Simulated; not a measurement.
Take Al₂Pt (space group Fm-3m, No. 225; a = 5.9462 Å) as the base. Axes: x, y, z lie along the cube axes.

(Cell as relaxed with PBE.)

Levels (PAW): PBE (420 eV, no SOC); PBEsol (420 eV, spin-orbit coupling left out).

Each level relaxes its own structure.

| base | PBE | PBEsol |
|---|---|---|
| volume per atom | 17.52 Å³ | 17.08 Å³ |
| lattice parameter a | 5.946 Å | 5.896 Å |
| band gap | zero | zero |

Perturbation: a free-standing slab of 3 layers (9 atoms, 3 a layer) is cut normal to [111], with 15 Å of vacuum and the in-plane cell held at bulk.

```json
[
 {"quantity": "excess energy per area of both faces (slab less bulk energy over the cell's area: twice a surface energy) (uncertain by up to 0.10 J/m²)", "PBE": "2.3 J/m²", "PBEsol": "2.6 J/m²"},
 {"quantity": "shortest interatomic distance", "PBE": "2.506 Å", "PBEsol": "2.488 Å"},
 {"quantity": "band gap", "PBE": "zero", "PBEsol": "zero"}
]
```

PBE's excess energy per area of both faces lies 0.3 J/m² below PBEsol's; PBE's shortest interatomic distance lies 0.018 Å above PBEsol's (0.7 %); the two agree on the band gap. Neither level is exact; PBEsol is the comparison here, not a measurement.

Slab and bulk use different k-meshes, which limits the precision of the excess energy. Whether these cells are dynamically stable was not tested. All final runs are without spin polarisation.
